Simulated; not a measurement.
# Hf on the Ru site (hcp Ru host)

Level of theory: PBE, PAW (plane waves to 420 eV). Details: 48-site cell; 4×4×4 shifted k-points; start: the Ru site; no spin–orbit coupling; finite-size errors of tenths of an eV; the relaxation kept the symmetry of the starting site; flagged in the runs: a host that isn't quite at rest in this cell.

Neighbours after relaxation, in Å: of the Hf atom: Ru 2.72, Ru 2.72, Ru 2.72, Ru 2.72, Ru 2.72, Ru 2.72, Ru 2.76, Ru 2.76 (the shell may go on).

Formation energies E_f are those of the neutral cell. Chemical conditions: host crystal and elements as references (Δμ(Ru) = 0.00 eV, Δμ(Hf) = 0.00 eV; Hf taken from its element, since no compound that bounds it was computed at this level; only phases computed here count, gases as isolated molecules at 0 K). Reference phases: Hf: hcp Hf, Ru: hcp Ru.

```csv
charge,moment (μB),largest move off a lattice site (Å),"E_f, host crystal and elements as references (eV)"
0,not spin-polarised,0.06,-0.40
```

Flagged in the runs: a host that isn't quite at rest in this cell.

All states together cost about 22 core-minutes (a rough figure).
